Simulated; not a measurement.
Base system: MoS2 in the 3R-MoS2 type structure (space group R3m, No. 160; layered, stacked along the Cartesian z axis).

```
CELL_PARAMETERS angstrom
      1.58770     0.91666     6.19535
     -1.58770     0.91666     6.19535
      0.00000    -1.83332     6.19535
ATOMIC_POSITIONS crystal
  Mo 0.00000 0.00000 0.00000
  S  0.75029 0.75029 0.75029
  S  0.58300 0.58300 0.58300
```

Cartesian axes are those of the cell as printed.

The values are results of r2SCAN+rVV10 (PAW, spin-orbit coupling left out), earlier PAW set, not measurements.

Before the change:

| Property | Result |
|---|---|
| Hole mass | 0.85 mₑ along k, 0.69 mₑ across (at T) |
| Smallest direct gap | 1.79 eV |

One thing is altered: uniaxial strain ε_yy = +1.26 %, all other strain components held at zero; the atoms relax in the strained cell.

### Question
What does the calculation give for the hole mass and smallest direct gap after the change?

### Answer
The hole mass becomes 0.69 mₑ along x, 0.62 mₑ along y, 0.88 mₑ along z (at T) (base: 0.85 mₑ along k, 0.69 mₑ across (at T)); the smallest direct gap shrinks by 0.076 eV, from 1.79 eV to 1.72 eV.

Masses are band curvatures over ±0.01 Å⁻¹ around the edge. Along k means along the line from Γ to the band edge. Stability against distortions was not tested.
